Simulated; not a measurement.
Consider a 16-atom cell of (Al,Ga)N started in the wurtzite structure, site fractions Al 0.375, Ga 0.625, short-range order -0.07 in the first shell of the mixed sites (0 is random, a negative value favours unlike neighbours), space group P1 at the end. Its start:

```xyz
16
Lattice="6.3686 0.0002 0.0000 0.0002 5.5131 0.0001 0.0000 0.0001 5.1426" Properties=species:S:1:pos:R:3 pbc="T T T"
Ga    -0.0232     1.8326    -0.0054
Ga     3.2089     1.8505    -0.0015
Ga     1.6032     4.5775    -0.0070
Al     4.7665     4.6027     0.0014
Ga     1.6037     0.9253     2.5543
Al     4.7653     0.9043     2.5688
Al     3.2030     3.6765     2.5669
Ga    -0.0191     3.6823     2.5644
N     -0.0445     1.8090     1.9583
N      3.2300     1.8689     1.9678
N      1.6330     4.5607     1.9576
N      4.7320     4.6248     1.9118
N      1.5964     0.9289     4.5207
N      4.7726     0.8680     4.4751
N      3.2298     3.6959     4.4751
N     -0.0446     3.6986     4.5314
```

The mixing enthalpy is taken against the end members in the wurtzite type, relaxed in the same cell and mesh.

Computed with PBE (plane waves to 420 eV, PAW). Spin–orbit coupling is left out; PBE gaps are too small against experiment. Its k-point mesh 3×4×4, Fermi–Dirac width 0.01 eV.

```csv
end member,weight,volume per atom (Å³),PBE gap (eV)
AlN,0.375,10.64,4.03
GaN,0.625,11.76,1.71
```

### Question
Predict the alloy's volume, bond lengths, mixing enthalpy and gap.

### Answer
```
Property                                                                                               Result
----------------------------------------------------------  -------------------------------------------------
volume per atom                                                                                      11.33 Å³
Ga–N bonds                                                       1.969 Å on average, from 1.952 to 1.985 (20)
Al–N bonds                                                       1.908 Å on average, from 1.899 to 1.919 (12)
mixing enthalpy per site of the mixed sublattice                                                        8 meV
departure of the mean lattice parameter from Vegard's line  under 0.15 %, inside the noise of the relaxations
PBE gap over the mesh and listed points off it                                                        2.55 eV
gap bowing from this cell (PBE)                                                                        0.1 eV
```
